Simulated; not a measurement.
**metastable zinc-blende GaN: the defect Mg on the Ga site + 1 H**

Computed with PBE, PAW (plane waves to 420 eV). Cell: 64 sites, 2×2×2; final energies on a 2×2×2 shifted mesh. Sites at the start: the Ga site; H at the bond centre. Charged cells carry a point-charge image correction with potential alignment at far atoms. Dielectric constants: PBE linear response of the host. Host gap at this level: 1.54 eV. These values are not converged in cell size to better than tenths of an eV. Levels are measured in PBE's own, too narrow, gap. Spin–orbit coupling is left out. Each state is the lowest found from its start.

| charge | moment (μB) | largest move off a lattice site (Å) | image correction with alignment (eV) |
|---|---|---|---|
| +1* | 1.0 | 0.30 | – |
| 0 | not spin-polarised | 0.30 | 0.00 |

* At this level the carrier isn't localised at the defect: at charge +1 holes occupy the valence band. Such a state is shallow or no state of the defect, and this cell gives it no level.

Not the lowest form: with H antibonding at the neighbour instead, the same atoms ended lower, by about 0.2 eV at charge 0. The table is for the bond-centre configuration alone.

Flagged in the runs: a strain field that reaches the edge of the cell.
